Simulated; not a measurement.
**KBr, response to strain**

The parent structure is KBr in the rock salt structure (space group Fm-3m, No. 225).

```
CELL_PARAMETERS angstrom
      0.00000     3.27453     3.27453
      3.27453     0.00000     3.27453
      3.27453     3.27453     0.00000
ATOMIC_POSITIONS crystal
  K  0.00000 0.00000 0.00000
  Br 0.50000 0.50000 0.50000
```

Cartesian axes are those of the cell as printed.

Strains are applied to the cell and any free atomic positions relax; under biaxial strain the out-of-plane vector relaxes too.

Level of theory: PBEsol (PAW, scalar-relativistic without spin-orbit coupling).

```tsv
biaxial strain, plane normal [001], relaxed out of plane (%)	band gap (eV)
-3	4.46
-2.5	4.44
-2	4.42
-1.5	4.40
-1	4.38
-0.5	?
0	4.34
```

Fit E_g = E₀ + Dε (ε in %) to the rows shown and predict the withheld row.

Least squares on the printed values gives E₀ = 4.34 eV, D = -40.0 meV per % of strain (largest residual 0.00 eV); this predicts 4.36 eV, and the run gives 4.36 eV, in agreement.

Whether these cells are dynamically stable was not tested.
